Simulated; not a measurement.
Consider a 16-atom cell of (Al,Ga)N started in the wurtzite structure, site fractions Al 0.500, Ga 0.500, short-range order 0.00 in the first shell of the mixed sites (0 is random, a negative value favours unlike neighbours), space group Pca2_1 at the end, an ordered arrangement that its symmetry holds. Its start:

```
CELL_PARAMETERS angstrom
      6.34742     0.00000     0.00000
      0.00000     5.49356     0.00000
      0.00000     0.00000     5.11720
ATOMIC_POSITIONS crystal
  Ga 0.99698 0.33140 0.99791
  Al 0.50311 0.33517 0.99970
  Ga 0.25302 0.83140 0.99791
  Al 0.74689 0.83517 0.99970
  Ga 0.25302 0.16860 0.49791
  Al 0.74689 0.16483 0.49970
  Al 0.50311 0.66483 0.49970
  Ga 0.99698 0.66860 0.49791
  N  0.99311 0.32758 0.38166
  N  0.50742 0.33898 0.37274
  N  0.25689 0.82758 0.38166
  N  0.74258 0.83898 0.37274
  N  0.25689 0.17242 0.88166
  N  0.74258 0.16102 0.87274
  N  0.50742 0.66102 0.87274
  N  0.99311 0.67242 0.88166
```

The mixing enthalpy is taken against the end members in the wurtzite type, relaxed in the same cell and mesh.

Calculation: PBE (plane waves to 420 eV, PAW). Scalar-relativistic, without spin–orbit coupling; PBE gaps are too small against experiment. Its k-point mesh 3×4×4, Fermi–Dirac width 0.01 eV.

```json
[
 {"end member": "AlN", "weight": "0.500", "volume per atom (Å³)": "10.64", "PBE gap (eV)": "4.03"},
 {"end member": "GaN", "weight": "0.500", "volume per atom (Å³)": "11.76", "PBE gap (eV)": "1.71"}
]
```

Question: Predict the alloy's volume, bond lengths, mixing enthalpy and gap.

Answer: The volume per atom is 11.19 Å³. The Ga–N bonds is 1.969 Å on average, from 1.961 to 1.977 (16) and the Al–N bonds is 1.907 Å on average, from 1.898 to 1.917 (16). The mixing enthalpy per site of the mixed sublattice is 7 meV and the departure of the mean lattice parameter from Vegard's line is under 0.15 %, inside the noise of the relaxations. The PBE gap over the mesh and listed points off it is 2.84 eV and the gap bowing from this cell (PBE) comes out as 0.1 eV.
